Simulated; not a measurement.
Take a 10-atom supercell of PbTiO$_{3}$ (space group P4mm, No. 99; a = 3.860 Å, c = 4.260 Å) at its relaxed geometry as the base.

Level of theory: PBEsol, PAW, 420 eV (no spin-orbit coupling).

For the base:

Pressure: 0.0 GPa

Perturbation: a neutral Ge on a Pb site, atoms relaxed at fixed cell, starting from a slightly rattled geometry.

Question: What happens to the pressure?

Answer: The pressure goes from zero to -2.5 GPa.

Question: Estimate the effect on the largest displacement of a host atom from its site in the perfect cell.

Answer: The largest displacement of a host atom from its site in the perfect cell amounts to 0.29 Å.

Question: What does the calculation give for the shift of the substituted atom off its lattice site after the change?

Answer: The shift of the substituted atom off its lattice site is 0.49 Å.

Other magnetic orders, which the real material may have, were not ruled out. In so small a cell the defect repeats every few ångströms: this is an ordered compound, not a dilute defect. Seeded moments were not kept for Ge on a Pb site. Spin-polarised in the final run: Ge on a Pb site; the other runs are not. The defect cell is spin-polarised and ends with 0.0 μB.
